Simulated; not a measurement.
We consider MoGe2N4 (model structure, started from the MoSi2N4 type, P6₃/mmc, No. 194, 14 atoms in the cell), described by r²SCAN+SOC (plane waves, PAW).

From the output:

```
Crystal: 14 atoms, lattice volume = 167.487 Å³
Basis set: ecut = 560 eV, 4997 PW (Γ), exchange–correlation on 72×72×540 points (27 copies of the dense FFT grid, shifted against one another)
Bands: 152, of which v1, the nominal top of the filled ones, is band 124 counted from 1 (123 counted from 0)
Symmetry: 24 space group operations + 24 with time reversal
k-points: 38 of 288
Initial density: superposition of atomic densities (chi_scale 0.1, normalization cell, long waves kept (reshape's long-wave potential 0.05 eV rms))
Functional: x = r2scan, c = r2scan; τ floored in thin density (d = 2e-4 eV/Å³)
spin=Noncollinear: Resta preconditioning applied to the charge; magnetization (m_x, m_y, m_z) channels mix plain (no charge-response kernel on spin).
SCF 1 converged in 12 iterations: F = -30207.470870 eV  dr2 = 1.09e-9
SCF converged after 12 iterations
Free energy (F): -30207.470870 eV
Internal energy: -30207.470870 eV  (E = F + TS)
E sigma→0 (E₀):  -30207.470870 eV
Fermi energy:    12.090348 eV
--- Forces (eV/Å), atoms counted from 1 ---
  atom   1  Mo     0.00000000    -0.00000000     0.00000000
  atom   2  Mo    -0.00000000     0.00000000     0.00000000
  atom   3  N      0.00000000     0.00000000     0.26805020
  atom   4  N     -0.00000000    -0.00000000     0.26805020
  atom   5  N     -0.00000000    -0.00000000    -0.26805020
  atom   6  N      0.00000000    -0.00000000    -0.26805020
  atom   7  Ge     0.00000000    -0.00000000     0.11657176
  atom   8  Ge    -0.00000000     0.00000000     0.11657176
  atom   9  Ge    -0.00000000     0.00000000    -0.11657176
  atom  10  Ge     0.00000000    -0.00000000    -0.11657176
  atom  11  N     -0.00000000     0.00000000    -0.42416737
  atom  12  N      0.00000000    -0.00000000    -0.42416737
  atom  13  N      0.00000000    -0.00000000     0.42416737
  atom  14  N     -0.00000000     0.00000000     0.42416737
--- Stress (GPa, compression-positive) ---
       -1.891189       0.000000       0.000000
        0.000000      -1.891189       0.000000
        0.000000       0.000000      -1.518238
  P = ⅓ Tr σ = -1.7669 GPa (-17.669 kbar)
```

Q: Write an input file that could have produced this run (the log leaves some choices open).

A: This is not unique; one that fits is 
Input:
```yaml
crystal:
  lattice:
    - [3.0031189943, -0.0000002773, 0.0]
    - [-1.5015592571, 2.6007774783, 0.0]
    - [0.0, 0.0, 21.4439159571]
  atoms:
    - { symbol: Mo, position: [0.3333333333, 0.6666666667, 0.25] }
    - { symbol: Mo, position: [0.6666666667, 0.3333333333, 0.75] }
    - { symbol: N, position: [0.6666666667, 0.3333333333, 0.3063347627] }
    - { symbol: N, position: [0.3333333333, 0.6666666667, 0.8063347627] }
    - { symbol: N, position: [0.3333333333, 0.6666666667, 0.6936652373] }
    - { symbol: N, position: [0.6666666667, 0.3333333333, 0.1936652373] }
    - { symbol: Ge, position: [0.6666666667, 0.3333333333, 0.3933251485] }
    - { symbol: Ge, position: [0.3333333333, 0.6666666667, 0.8933251485] }
    - { symbol: Ge, position: [0.3333333333, 0.6666666667, 0.6066748515] }
    - { symbol: Ge, position: [0.6666666667, 0.3333333333, 0.1066748515] }
    - { symbol: N, position: [0.0, 0.0, 0.4222410535] }
    - { symbol: N, position: [0.0, 0.0, 0.9222410535] }
    - { symbol: N, position: [0.0, 0.0, 0.5777589465] }
    - { symbol: N, position: [0.0, 0.0, 0.0777589465] }
basis:
  ecutwfc: 560
  ecutrho_ratio: 4
  xc_grid: 3
kpoints:
  mp_grid: { grid: [12, 12, 2] }
  band_path: { path: [[0, 0, 0], [0.02381, 0.02381, 0]], npoints: 1 }
hamiltonian:
  xc: r2scan
  dispersion: none
  pseudopotentials: { kind: paw }
scf:
  occupations: { method: fermi_dirac, width: 0.01 }
  convergence: { dr2_threshold: 0.0000000014 }
output:
  forces: true
  stress: true
  eigenvalues: true
  write_bands: true
magnetization:
  noncollinear: true
  spin_orbit: true
```

The PAW data were made under PBE.

Note: the relaxation could raise the start's symmetry but not lower it, so the cell can be a saddle point. Note: cell and atoms aren't relaxed at this level (largest force component 0.42 eV/Å, pressure -1.8 GPa). Note: the cell has widely spaced layers and the level no dispersion term, so their spacing and the moduli can rest on weak binding.

The result took very roughly 19 core-minutes.

A model structure was made by putting elements into a prototype or built by hand; it is no filed structure, need not be a known phase, and can be a saddle point held by its symmetry.

The program is a quantum-chemistry and plane-wave code.
